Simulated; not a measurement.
A 65-atom cell of P interstitial in zinc-blende GaP, charge +1, off equilibrium (a step of a relaxation). Calculation: PBE, PAW (plane waves to 420 eV). 2×2×2 shifted k-points, no spin polarisation. The relaxation began from the geometry relaxed at the charge before, with small random moves. Other starts of this defect can end lower.

```
65
Lattice="11.015 0.000 0.000 0.000 0.000 -11.015 0.000 11.015 0.000" Properties=species:S:1:pos:R:3 pbc="T T T"
Ga     0.024    -0.017     0.067
Ga    -0.191     2.913    -2.522
Ga     2.779     2.757     0.052
Ga     2.958    -0.157    -2.563
P      1.408     4.144    -1.315
P      0.868     2.130    -4.846
P      4.193     1.392    -1.306
P      4.166     4.143    -4.073
Ga     0.006     5.522     0.054
Ga     0.041     8.245    -2.688
Ga     2.792     8.225     0.078
Ga     2.763     5.514    -2.717
P      1.422     9.570    -1.265
P      1.396     6.886    -4.090
P      4.148     6.870    -1.329
P      4.194     9.605    -4.108
Ga    -0.188    -0.198    -5.611
Ga     0.049     2.791    -8.243
Ga     2.919     2.931    -5.648
Ga     2.766     0.013    -8.227
P      1.437     4.245    -6.957
P      1.394     1.377    -9.599
P      4.170     1.363    -6.860
P      4.159     4.144    -9.603
Ga     0.047     5.528    -5.499
Ga     0.006     8.248    -8.232
Ga     2.783     8.245    -5.458
Ga     2.798     5.586    -8.294
P      1.412     9.615    -6.852
P      1.383     6.904    -9.613
P      4.157     6.896    -6.850
P      4.146     9.637    -9.584
Ga     5.535    -0.012     0.063
Ga     5.545     2.752    -2.712
Ga     8.225     2.765     0.090
Ga     8.251    -0.003    -2.710
P      6.905     4.135    -1.339
P      6.908     1.380    -4.092
P      9.588     1.365    -1.256
P      9.626     4.187    -4.112
Ga     5.535     5.507     0.037
Ga     5.537     8.238    -2.695
Ga     8.276     8.255     0.048
Ga     8.249     5.546    -2.703
P      6.901     9.631    -1.324
P      6.867     6.866    -4.092
P      9.651     6.890    -1.334
P      9.585     9.554    -4.068
Ga     5.545     0.005    -5.465
Ga     5.519     2.766    -8.219
Ga     8.271     2.753    -5.466
Ga     8.254    -0.007    -8.253
P      6.901     4.129    -6.843
P      6.871     1.379    -9.580
P      9.633     1.396    -6.893
P      9.647     4.132    -9.598
Ga     5.516     5.504    -5.478
Ga     5.533     8.269    -8.217
Ga     8.220     8.213    -5.477
Ga     8.277     5.508    -8.220
P      6.904     9.642    -6.848
P      6.901     6.883    -9.593
P      9.646     6.886    -6.842
P      9.647     9.634    -9.596
P      0.894     0.663    -3.376
```

### Question
Which atoms (counted from 1) feel the largest forces, and how much energy is released by the end of this relaxation?

### Answer

```
atom     Fx     Fy     Fz  size (eV/Å)
----  -----  -----  -----  -----------
Ga4   -0.20   0.09  -0.06         0.23
P65    0.14  -0.07   0.09         0.18
```
Relaxation lowers the energy by 0.017 eV.
